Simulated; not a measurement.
The starting structures come from a database of crystals and need not be the phases stable at ambient conditions.

By LDA and PBEsol, the system below comes out a metal.

Data:

```yaml
crystal:
  lattice:
    - [2.90561, 0.00000, 0.00000]
    - [-1.45280, 2.51633, 0.00000]
    - [1.45280, 0.83878, 2.37242]
  atoms:
    - { symbol: Ti, position: [0.00000, 0.00000, 0.00000] }
```

Space group of this cell: Fm-3m, fcc (Cu type). The cell is taken as given; by PBEsol its mean pressure is -4.2 GPa.

The current runs along the normal of the first two printed vectors, the (111) plane. G/A is the ballistic (Sharvin) conductance per area, from channels counted on 36 × 36 wavevectors across the current (42 × 42 where the lengths across it are scaled by 0.98), so changes of a few hundredths may be mesh noise. All runs by the program, plane waves and PAW, without spin-orbit coupling; the base is PBEsol.

| run | mean pressure (GPa) | G/A, both spins (10¹⁵ S/m²) |
|---|---|---|
| base | -4.2 | 1.43 |
| all lengths scaled by 0.98 | 2.6 | (withheld) |
| all lengths scaled by 1.02 | -9.5 | 1.35 |
| lda in place of pbesol | -8.4 | 1.45 |
| lengths across the current scaled by 0.98, ions clamped | 0.2 | 1.48 |
| lengths across the current scaled by 1.02, ions clamped | -7.8 | (withheld) |
| lengths along the current scaled by 0.97, ions clamped | -0.9 | 1.40 |
| lengths along the current scaled by 1.03, ions clamped | -6.9 | 1.40 |

Q: Complete the blanks.

A: 
- all lengths scaled by 0.98, G/A, both spins (10¹⁵ S/m²): 1.50
- lengths across the current scaled by 1.02, ions clamped, G/A, both spins (10¹⁵ S/m²): 1.32
